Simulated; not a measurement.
Structures of equal composition on the (113) surface of silicon: 1 pair of surface atoms bonded, B on one of 4 surface atoms, no caps; 1 pair of surface atoms bonded, B on one of 4 atoms under the surface, no caps. B takes the place of a Si atom, one in each 2x1 cell. The slabs share one bottom face, and each structure is named by its start. These are constructed structures in small cells; real faces may alloy, dewet or reconstruct in larger ones, and not all known structures of the face are among them. Slabs of about 17 Å, Fermi-Dirac smearing of 0.025 eV. Bottom of the slabs: built like the top, H on every dangling bond, free. Relaxed from the named starts with such symmetry as they have, on meshes of like density; energies extrapolated to zero smearing; spin only where a row says so; no spin-orbit coupling, no U. Brackets mark spin-polarised runs, whose order is one that fits the cell. Where a second, spin-polarised start was run, the lower counts.

All values below come from PBE (plane waves to 420 eV, PAW).

### Question
Rank these by energy per 1x1 cell (lowest first), as PBE gives it.

### Answer
1 pair of surface atoms bonded, B on one of 4 surface atoms, no caps (0.000 eV (1 B–Si bonds formed) [spin, 0.9 μB a 2x1 cell], no gap on the mesh), 1 pair of surface atoms bonded, B on one of 4 atoms under the surface, no caps (0.115 eV [spin, 0.7 μB a 2x1 cell], no gap on the mesh)
